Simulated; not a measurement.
Levels about the gap of amorphous Ge20S40 (60 atoms in a cell of 1590 Å³, 2.86 g/cm³; zone centre alone, so wide bands show as single levels with stretches between that a denser mesh fills), at the geometry that PBE-D3(BJ) relaxed, where it gives 0.0 GPa on a denser mesh. The participation number counts the atoms over which a state spreads; weights are charges in smoothed Voronoi cells. The levels come from a single point, so bond lengths are those of that geometry. Method of the levels: r2SCAN, scalar-relativistic without spin-orbit coupling. Sampling: the zone centre alone; Fermi-Dirac width 0.05 eV; no spin polarisation.

The cell was made by melting and quenching with the CHGNet potential and then relaxed with DFT. The hot cell started wider than the set density and was brought back towards it in steps. It is the lowest in DFT energy of 4 quenches. It is a model cell: composition and starting density were chosen by hand, and all elements were melted together. The geometry includes D3(BJ) dispersion. Its density started from a set value of 2.83 and ended at 2.86 g/cm³. The quench (nominally 43 K/ps over its main leg) was far faster than any real one, so the model tends to hold more defects than a real film. One small periodic cell is one sample of the glass; other quenches scatter about these values. Volume and shape were free in the relaxation.

```csv
"E - E(highest filled), eV",filling,participation number,largest on,weight S,weight Ge
-0.91,filled,10.5,"S, 2 neighbours",0.90,0.10
-0.78,filled,13.4,"S, 2 neighbours",0.85,0.15
-0.75,filled,17.9,"Ge, 3 neighbours",0.75,0.25
-0.68,filled,14.8,"S, 2 neighbours",0.80,0.20
-0.52,filled,12.7,"S, 2 neighbours",0.87,0.13
-0.32,filled,12.6,"S, 2 neighbours",0.85,0.15
0.00,filled,10.8,"Ge, 3 neighbours",0.72,0.28
1.01,empty,13.1,"Ge, 4 neighbours",0.67,0.33
1.14,empty,12.4,"Ge, 4 neighbours",0.71,0.29
1.34,empty,21.9,"S, 3 neighbours",0.70,0.30
1.43,empty,19.9,"Ge, 4 neighbours",0.70,0.30
1.61,empty,21.0,"Ge, 4 neighbours",0.69,0.31
1.72,empty,24.9,"S, 2 neighbours",0.67,0.33
1.81,empty,17.9,"S, 2 neighbours",0.73,0.27
```

Most localised among these is the filled level at -0.91 eV, on a S atom, which has 2 neighbours (Ge 2.17 Å, Ge 2.47 Å).
